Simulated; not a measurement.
Input:

```
CELL_PARAMETERS angstrom
      5.11569     0.00000     0.00000
      0.00000     5.88540     0.00000
      0.00000     0.00000     2.87516
ATOMIC_POSITIONS crystal
  P  0.33720 0.87189 0.50000
  P  0.66280 0.12811 0.50000
  P  0.83720 0.62811 0.00000
  P  0.16280 0.37189 0.00000
  Ru 0.50000 0.50000 0.50000
  Ru 0.00000 0.00000 0.00000
```

A single point on RuP2 with a change (pressure −2 GPa), its geometry relaxed with PBEsol.

All numbers come from Kohn–Sham DFT with the PBEsol functional, run with PAW and 420 eV plane waves, spin-orbit coupling included. Γ-centred 7×6×11 mesh, Fermi–Dirac width 0.05 eV.

Question: Predict the smallest direct gap, band gap and gap character.

Answer: The smallest direct gap is 1.04 eV and the band gap is 0.48 eV. The gap character is indirect, T → Γ–Z (43 % along).

Single points use the geometry relaxed with PBEsol. Load acts through the strain it causes; cell and atoms are relaxed under it. Whether these cells are dynamically stable was not tested. The cell was made from RuP₂ (space group Pnnm, No. 58) by this change: pressure −2 GPa.
